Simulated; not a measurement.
Starting structure for Sn on the 1x1 (111) surface of fcc Pt, one in a 3x3 cell, started at the site 'hollow Pt-Pt-Pt over Pt at depth 2.3 Å'.

```
CELL_PARAMETERS angstrom
      8.42164     0.00000     0.00000
     -4.21082     7.29336     0.00000
      0.00000     0.00000    26.00000
ATOMIC_POSITIONS crystal
  Pt 0.11111 0.22222 0.36788
  Pt 0.11111 0.55556 0.36788
  Pt 0.11111 0.88889 0.36788
  Pt 0.44444 0.22222 0.36788
  Pt 0.44444 0.55556 0.36788
  Pt 0.44444 0.88889 0.36788
  Pt 0.77778 0.22222 0.36788
  Pt 0.77778 0.55556 0.36788
  Pt 0.77778 0.88889 0.36788
  Pt 0.22222 0.11111 0.45641
  Pt 0.22222 0.44444 0.45641
  Pt 0.22222 0.77778 0.45641
  Pt 0.55556 0.11111 0.45641
  Pt 0.55556 0.44444 0.45641
  Pt 0.55556 0.77778 0.45641
  Pt 0.88889 0.11111 0.45641
  Pt 0.88889 0.44444 0.45641
  Pt 0.88889 0.77778 0.45641
  Pt 0.00000 0.00000 0.54359
  Pt 0.00000 0.33333 0.54359
  Pt 0.00000 0.66667 0.54359
  Pt 0.33333 0.00000 0.54359
  Pt 0.33333 0.33333 0.54359
  Pt 0.33333 0.66667 0.54359
  Pt 0.66667 0.00000 0.54359
  Pt 0.66667 0.33333 0.54359
  Pt 0.66667 0.66667 0.54359
  Pt 0.11111 0.22222 0.63212
  Pt 0.11111 0.55556 0.63212
  Pt 0.11111 0.88889 0.63212
  Pt 0.44444 0.22222 0.63212
  Pt 0.44444 0.55556 0.63212
  Pt 0.44444 0.88889 0.63212
  Pt 0.77778 0.22222 0.63212
  Pt 0.77778 0.55556 0.63212
  Pt 0.77778 0.88889 0.63212
  Sn 0.33333 0.33333 0.72135
```

Calculation: PBE (plane waves to 420 eV, PAW).

Slab: 37 atoms, 6.9 Å thick at the start under the adsorbate (thin: gaps and levels are the slab's own); k 4x4x1, smearing 0.1 eV, dipole-corrected; 18 atoms held, the rest relaxed; held to the start's symmetry, so lower structures may exist; no spin, no spin-orbit, no U, no dispersion correction. Held atoms (counted from 1): 1, 2, 3, 4, 5, 6, 7, 8, 9, 10, 11, 12, 13, 14, 15, 16, 17, 18.

Problem. Which atoms move most when this structure relaxes, how far, and what energy is gained?

Solution. the energy falls by 0.25 eV. At the end it is bonded to 3 Pt. In PBE it is, or lies within 0.03 eV of, the lowest of the starts that converged. Moves over a fifth of the largest (Å, atoms counted from 1):

| atom | Δx | Δy | Δz |
|---|---|---|---|
| Sn37 | 0.00 | 0.00 | -0.17 |
| Pt28 | -0.04 | -0.03 | 0.07 |
| Pt31 | 0.04 | -0.03 | 0.07 |
| Pt32 | 0.00 | 0.05 | 0.07 |
| Pt23 | 0.00 | 0.00 | 0.03 |

Path of the relaxation:

| step | E − E_final (eV) | largest force component (eV/Å) |
|---|---|---|
| 1 | 0.252 | 1.713 |
| 2 | 0.014 | 0.434 |
| 3 | 0.000 | 0.083 |
| 4 | 0.000 | 0.007 |
